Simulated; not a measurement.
Base system: an 8-atom supercell of W in the bcc (W type) structure (space group Im-3m, No. 229; a = 3.1837 Å) at its relaxed geometry.

(Cell as relaxed with PBE.)

Levels (PAW, earlier PAW set): PBE (420 eV, spin-orbit coupling left out); PBEsol (420 eV, spin-orbit coupling left out).

Each level relaxes its own structure.

The change: one W atom is added in an open site, starting 1.68 Å from the nearest host atom, atoms relaxed at fixed cell, starting from a slightly rattled geometry.

| quantity | PBE | PBEsol |
|---|---|---|
| final site of the added atom | 11 W at 2.24–3.48 Å | [?] |
| largest displacement of a host atom from its site in the perfect cell | 1.66 Å | [?] |
| pressure | 77.3 GPa | [?] |

Task: Predict the PBEsol column.

Result: 
- final site of the added atom, PBEsol: 11 W at 2.22–3.45 Å
- largest displacement of a host atom from its site in the perfect cell, PBEsol: 1.61 Å
- pressure, PBEsol: 81.1 GPa

They disagree on the final site of the added atom; PBE's largest displacement of a host atom from its site in the perfect cell lies 0.05 Å above PBEsol's; PBE's pressure lies 3.8 GPa below PBEsol's. Neither level is exact; PBEsol is the comparison here, not a measurement.

The cell is small, so the values are those of an ordered compound at a high defect concentration; dilute-limit values will differ. All final runs are without spin polarisation.
